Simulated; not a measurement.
Model: beta-cristobalite SiO2(100) with geminal silanols, 2x2 cell, lowest Si atoms H-capped and held; cell 10.3 x 10.3 Å; in-plane lattice constant set by hand; about 5 Å thick over the host's atoms, 20 atoms held. All values below come from PBE-D3(BJ) (plane waves to 420 eV, PAW). k mesh 1 x 1 x 1. The slab states were run without spin polarisation. No Hubbard U. A thicker slab, a larger cell or a denser mesh can move such energies by a tenth of an eV or more. No zero-point or entropy terms are included. Each state was relaxed from one prepared geometry.

One H2 a cell is brought to the surface left by an earlier step (MoF6 exchanges a ligand with a surface O-H group and HF forms), after HF has left. Relaxed result near the molecule:

```csv
atom,x (Å),y (Å),z (Å)
O(36),1.501,10.300,6.589
H(37),1.411,9.575,7.230
O(40),2.002,5.005,6.004
H(41),2.147,4.369,6.720
O(42),-0.368,5.616,7.105
O(46),6.637,10.329,6.663
H(47),6.499,9.647,7.345
O(50),5.143,5.670,7.084
Mo(a0),4.458,6.692,8.441
F(a2),3.801,7.846,9.742
F(a3),5.523,5.899,9.724
F(a4),3.363,7.611,7.248
F(a5),3.101,5.492,8.807
F(a6),5.811,7.975,8.146
H(c0),0.685,8.443,8.788
H(c1),0.531,7.893,8.295
```

Problem. What is the adsorption energy against the free H2 and the slab before, and how much of it is dispersion?

Solution. -0.12 eV (negative: bound); the D3 term gives -0.07 eV of it. Its closest contacts to the rest of the cell: H(c0)...H(37) 2.06 Å, H(c1)...H(37) 2.18 Å, H(c1)...O(42) 2.72 Å.

The cristobalite slab is an idealised model of a hydroxylated silica surface, not a relaxed bulk phase.
